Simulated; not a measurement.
# What pressure 10 GPa does to Ga2S3

Consider Ga2S3 (space group Cc, No. 9; a = 11.122 Å, b = 6.393 Å, c = 7.004 Å, α = 90.00°, β = 121.02°, γ = 90.00°).

Perturbation: cell and atoms relaxed at a pressure of 10 GPa.

Level of theory: PBEsol, scalar-relativistic without spin-orbit coupling. k-mesh 6×6×6 (Γ-centred); smearing 0.05 eV (Fermi–Dirac).

| quantity | base | changed | shift |
|---|---|---|---|
| shortest interatomic distance | 2.205 Å | 2.170 Å | -0.035 Å |
| enthalpy H = E + PV relative to the base's energy | – | +1.21 eV/atom | – |
| band gap | 1.76 eV | 1.74 eV | -0.02 eV |
| gap character | direct at Γ | indirect, Γ → L₂ | – |
| smallest direct gap | 1.76 eV | 1.95 eV | +0.19 eV |
| valence-band top at Γ (three highest levels, from the VBM) | 0.00, -0.51, -0.69 eV | 0.00, -0.44, -0.59 eV | – |

Final structure:

```xyz
10
Lattice="5.1938 -3.0093 -0.0201 5.1938 3.0093 -0.0201 -3.3928 0.0000 5.7500" Properties=species:S:1:pos:R:3 pbc="T T T"
Ga     7.0043     0.4421     2.1362
Ga     5.3078    -0.4421     5.0112
Ga     3.4701     0.5830     2.1566
Ga     1.7737    -0.5830     5.0316
S      5.1833    -0.7491     2.7568
S      3.4869     0.7491     5.6318
S      1.5352    -0.4180     2.7980
S     -0.1612     0.4180     5.6730
S      5.3178    -2.5823     0.1105
S      3.6214     2.5823     2.9855
```

Load acts through the strain it causes; cell and atoms are relaxed under it. No phonon test of stability was made. Competing high-pressure phases were not computed.
